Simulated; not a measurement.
Total g(r) from a molecular-dynamics run [in the run: Γ point only, which a denser mesh shifts by -0.1 GPa in pressure and 0.01 eV/Å in forces]. Computed with PBE (plane waves, PAW). Only every third bin of 0.04 Å is listed, so sharp peaks can fall between rows: the first one reaches 8.88 at 1.54 Å.

```
r (Å) | g(r)
     1.02 |  0.00
     1.14 |  0.00
     1.26 |  0.00
     1.38 |  0.00
     1.50 | ################## 3.21
     1.62 | ###### 0.98
     1.74 |  0.00
     1.86 |  0.00
     1.98 |  0.00
     2.10 |  0.00
     2.22 |  0.00
     2.34 |  0.00
     2.46 | ########## 1.84
     2.58 | ###################### 3.80
     2.70 |  0.00
     2.82 |  0.02
     2.94 | ############################ 4.90
     3.06 | ### 0.48
     3.18 |  0.00
     3.30 |  0.00
     3.42 |  0.00
     3.54 | ######## 1.36
     3.66 | ## 0.32
     3.78 |  0.06
     3.90 | ################### 3.41
     4.02 |  0.06
     4.14 |  0.00
     4.26 | # 0.10
     4.38 | ############################## 5.28
     4.50 | # 0.13
     4.62 | ############## 2.53
     4.74 | ## 0.32
     4.86 |  0.00
     4.98 | ## 0.37
     5.10 | ####### 1.27
     5.22 | ##### 0.95
     5.34 | ########### 1.91
```

Which system gave this curve?
(A) C (diamond structure; diamond), crystal, 297 K
(B) AlN (zinc blende; a metastable form), crystal, 877 K
(C) Si15As, liquid, 2207 K
(D) Si15B, liquid, 1767 K

A, C (diamond structure; diamond), crystal, 297 K
